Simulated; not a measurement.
Antifluorite Na2Te was calculated with PBE0 (plane waves, PAW).

Settings: plane-wave cutoff 500 eV, 6×6×6 k mesh, gaussian smearing 0.02 eV, scalar-relativistic PAW data made under PBE.

Cell (relaxed with r²SCAN):

Space group Fm-3m (No. 225); a = 7.2785 Å, b = 7.2785 Å, c = 7.2785 Å, α = 90.00°, β = 90.00°, γ = 90.00°

```
atom  site  symmetry       x       y       z
----  ----  --------  ------  ------  ------
Na      8c      -43m  0.2500  0.2500  0.2500
Te      4a      m-3m  0.0000  0.0000  0.0000
```
(The calculation used a cell of 3 atoms; values per cell refer to that cell.)

Question: Estimate the band gap that the calculation returns.

Answer: 
* **band gap**: 3.51 eV (on the SCF k mesh)

Spin–orbit coupling is not included; with these elements it can move the gap by several tenths of an eV or more.

The computed numbers hold no vibrational or temperature effects.
